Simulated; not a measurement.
A self-consistent single point of HfCd (P4mm, 4 atoms in the cell) with the unnamed code.

Computed with PBEsol, default PAW files made with PBE (plane waves; the unnamed code).

```
CELL_PARAMETERS angstrom
      3.03202     0.00000     0.00000
      0.00000     3.03202     0.00000
      0.00000     0.00000     9.11665
ATOMIC_POSITIONS crystal
  Hf 0.00000 0.50000 0.88712
  Hf 0.50000 0.00000 0.11836
  Cd 0.00000 0.50000 0.37747
  Cd 0.50000 0.00000 0.62253
```

Reference input (self-consistent single point, DFT, PBEsol, plane waves, default PAW files made with PBE): basis.ecutwfc = 420 eV; kpoints.mp_grid.grid = 11 11 4; hamiltonian.xc = pbesol; hamiltonian.pseudopotentials = {kind: paw} (the program's default PAW files); scf.occupations.method = fermi_dirac; scf.occupations.width = 0.1 eV. This run's input differs from it in these lines:

Unnamed-code input:
```diff
@@ -13,3 +13,3 @@
 kpoints:
-  mp_grid: { grid: [11, 11, 4] }
+  mp_grid: { grid: [12, 12, 4] }
 hamiltonian:
@@ -18,3 +18,3 @@
 scf:
-  occupations: { method: fermi_dirac, width: 0.1 }
+  occupations: { method: fermi_dirac, width: 0.02 }
 output:
```

Log, with long lists cut:

```
SCF iter   1: F=—  HF=-47564.609321 eV  |F-HF|=—  |Δ(HF+E_count)|=         —  Δρ=7.81e-3  dr2=9.43e-2  ethr=1.77e-3  ⟨swp⟩=5.2  Hψ=14655  notcnv=0  defer=12
all-band conjugate gradients solve this SCF's bands
preconditioner: auto → Kerker (q_TF=auto, 2.771 Å⁻¹)
SCF iter   2: F=—  HF=-47564.597172 eV  |F-HF|=—  |Δ(HF+E_count)|=   1.21e-2  Δρ=3.53e-3  dr2=3.08e-2  ethr=1.02e-4  ⟨swp⟩=2.0  Hψ=6035  notcnv=0  defer=237
   [... lines left out ...]
SCF iter   6: F=—  HF=-47564.593067 eV  |F-HF|=—  |Δ(HF+E_count)|=   3.81e-5  Δρ=7.97e-5  dr2=1.36e-5  ethr=1.18e-7  ⟨swp⟩=2.0  Hψ=5807  notcnv=0  defer=251
SCF iter   7: F=—  HF=-47564.593050 eV  |F-HF|=—  |Δ(HF+E_count)|=   1.68e-5  Δρ=2.04e-5  dr2=6.64e-7  ethr=1.48e-8  ⟨swp⟩=2.0  Hψ=7094  notcnv=0  defer=251
SCF iter   8: F=—  HF=-47564.593050 eV  |F-HF|=—  |Δ(HF+E_count)|=   2.61e-7  Δρ=1.50e-5  dr2=4.94e-7  ethr=1.09e-10  ⟨swp⟩=10.4  Hψ=23008  notcnv=0
SCF iter   9: F=-47564.593049 eV  HF=-47564.593049 eV  |F-HF|=8.23e-8  |Δ(HF+E_count)|=   2.89e-7  Δρ=5.64e-6  dr2=6.87e-8  ethr=1.09e-10  ⟨swp⟩=3.8  Hψ=18624  notcnv=0
SCF 1 converged in 9 iterations: F = -47564.593049 eV  dr2 = 6.87e-8
Free energy (F): -47564.593049 eV
Internal energy: -47564.590676 eV  (E = F + TS)
E sigma→0 (E₀):  -47564.591862 eV
Entropy (-TS):   -0.002374 eV (-0.593 meV/atom)
Fermi energy:    17.984325 eV
--- Forces (eV/Å), atoms counted from 1 ---
  atom   1  Hf     0.00000000     0.00000000    -0.48449796
  atom   2  Hf     0.00000000     0.00000000     0.35354227
  atom   3  Cd    -0.00000000     0.00000000    -0.01103845
  atom   4  Cd     0.00000000     0.00000000     0.14203529
--- Stress (GPa, compression-positive) ---
       -0.774584       0.000000       0.000000
        0.000000      -0.774584       0.000000
        0.000000       0.000000      -0.123795
  P = ⅓ Tr σ = -0.5577 GPa (-5.577 kbar)
  The stress holds the Pulay correction. Without it, at fixed plane waves, as pw.x and ABINIT print it: P = -0.5995 GPa
```

The run converged in 9 iterations. Against the reference run the free energy goes up by 7.7 meV/atom, the pressure goes from -0.42 to -0.56 GPa and the largest force goes from 0.573 to 0.484 eV/Å. These shifts are numerical: the k-mesh and the smearing change together, so neither alone can be held to account, and the two runs don't show that the pressure or forces are converged with the mesh.

The starting cell comes from a database of computed structures (which also holds hypothetical and non-ambient phases and stackings), without a prior relaxation at this level. Its lattice was rescaled by up to half a per cent. One atom was moved a little off its site on purpose. The unnamed code's pressure includes its estimate of the finite-basis (Pulay) stress.

Cost on one core of a shared machine: roughly 40 s.
